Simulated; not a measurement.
Sn on the Al site in wurtzite AlN: one set of geometries, relaxed with PBE, evaluated (PAW, plane waves to 420 eV, 500 eV under r2SCAN) with PBE, r2SCAN.

Set-up: 96-site cell; 2×2×2 shifted k-points; start: the Al site; charged states image-corrected; no spin–orbit coupling; finite-size errors of tenths of an eV; flagged in the runs: a host whose relaxation on this sampling wasn't shown to rest, a strain field that reaches the edge of the cell.

```tsv
quantity	PBE	r2SCAN
host gap (eV)	4.03	…
ε(+1/0) above the VBM (eV), not thermodynamic with PBE	3.52	…
ε(0/−1) above the VBM (eV), not thermodynamic with PBE	3.27	…
neutral formation energy against fcc Al, beta tin (eV)	5.62	…
largest moment on one atom at charge 0 (μB)	0.15	…
```

Question: Given the lower rungs, what does r2SCAN give?

Answer: 
- host gap (eV), r2SCAN: 4.67
- ε(+1/0) above the VBM (eV), not thermodynamic with PBE, r2SCAN: 3.95
- ε(0/−1) above the VBM (eV), not thermodynamic with PBE, r2SCAN: 3.64
- neutral formation energy against fcc Al, beta tin (eV), r2SCAN: 5.77
- largest moment on one atom at charge 0 (μB), r2SCAN: 0.17

The program is a quantum-chemistry and plane-wave code.
